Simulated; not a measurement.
Take MgMnF$_{6}$ (space group R-3, No. 148; a = 5.035 Å, c = 13.174 Å (hexagonal axes); ferromagnetic; a cell from a computed database, its experimental status unchecked) as the base.

Computed with Kohn–Sham DFT with the PBEsol+U (U_eff on d states: Mn 3.90 eV) functional, run with PAW and 420 eV plane waves, no SOC.

Each order is relaxed in cell and atoms; arrows give the starting signs on the magnetic atoms.

One change was made to it. Results:

The gap character (in this cell's own zone, which can be folded) is indirect, L → F; the magnetic state goes from ferromagnetic to antiferromagnetic (moments cancel); the band gap rises by 0.26 eV, from 2.82 eV to 3.08 eV; the largest site moment stays 2.52 μB; the energy stays essentially unchanged.

**Question.** What was done to the base?
(A) ↑↓ start, q = (1/2, 1/2, 1/2), 16 atoms
(B) ↑↓ start, q = (0, 0, 1/2), 16 atoms
(C) ↑↓ start, q = (0, 1/2, 1/2), 16 atoms

**Answer.** A, ↑↓ start, q = (1/2, 1/2, 1/2), 16 atoms. For comparison, the band gap in the other runs: ↑↓ start, q = (0, 0, 1/2), 16 atoms gives 2.97 eV; ↑↓ start, q = (0, 1/2, 1/2), 16 atoms gives 2.95 eV.

The magnetic state is the one reached from the starting moments; the real material's order can differ, and small cells can't hold many antiferromagnetic ones. Whether these cells are dynamically stable was not tested. Where the two band edges lie in opposite spin channels, the gap is a spin-flip gap. The U values are a database's picks, fitted on other projectors than the ortho-atomic ones used here. Labels are those of the standard path for the cell's own space group.
